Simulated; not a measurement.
Reference: MgSe (P6_3mc), PBEsol, rigid bands (plane waves, PAW, scalar-relativistic); axes and stresses refer to this cell.

```
MgSe
1.0
    4.22030     0.00000     0.00000
   -2.11015     3.65488     0.00000
    0.00000     0.00000     6.78278
Mg Se
2 2
Cartesian
  2.11015   1.21829   3.37503
  0.00000   2.43659   6.76642
  2.11015   1.21829   5.95130
  0.00000   2.43659   2.55991
```

* **Seebeck coefficient, n-type 1e19 cm⁻³**: -112 μV/K
* **Seebeck coefficient, p-type 1e19 cm⁻³**: 379 μV/K
* **hole mass along x**: 2.7 mₑ

### Question
Change: spin-orbit coupling switched on. What happens to Seebeck coefficient, n-type 1e19 cm⁻³, Seebeck coefficient, p-type 1e19 cm⁻³, hole mass along x?

### Answer
Seebeck coefficient, n-type 1e19 cm⁻³ moves little, to -112 μV/K; Seebeck coefficient, p-type 1e19 cm⁻³ drops to 363 μV/K; hole mass along x drops to 2.4 mₑ.

Masses are for dilute carriers at 300 K, harmonic means over directions unless an axis is named. Seebeck coefficients are for the stated density at 300 K, with one relaxation time for all states and whether or not that doping can be reached. Spin-orbit coupling is left out unless a row names it; here it changes the hole values modestly and the electron value hardly at all. 

MgSe (P6_3mc) is not the form stable at room temperature and pressure; it is a metastable, high-pressure, high- or low-temperature or hypothetical form.
